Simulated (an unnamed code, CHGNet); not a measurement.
C axis length (Å) of solids drawn from the class of silicides and borides, at two levels: the machine-learned potential CHGNet 0.3.0 (trained on PBE and PBE+U data), and r²SCAN in the unnamed code (plane waves, PAW).

```tsv
solid	CHGNet 0.3.0	r²SCAN	shift (%)
AlB2-type ZrB2	3.538	3.551	+0.37
AlB2-type TiB2	3.218	3.222	+0.12
C11b MoSi2	7.891	7.818	-0.93
AlB2-type MgB2	3.515	3.511	-0.11
AlB2-type HfB2	3.500	3.479	-0.60
C11b WSi2	7.933	7.804	-1.63
```

The shifts run from -1.63 % to +0.37 %, with a median of -0.36 %.

Over all 6 rows r²SCAN is the larger in 2.

The unnamed code's runs of these crystals have no spin polarisation.

Spin–orbit coupling is left out, also for the solids with elements from indium on (AlB2-type HfB2, C11b WSi2); its size isn't shown.

The unnamed code's density-functional and Hartree–Fock values are scalar-relativistic unless marked +SOC, with PAW data made under PBE.

The unnamed code is an electronic-structure program.
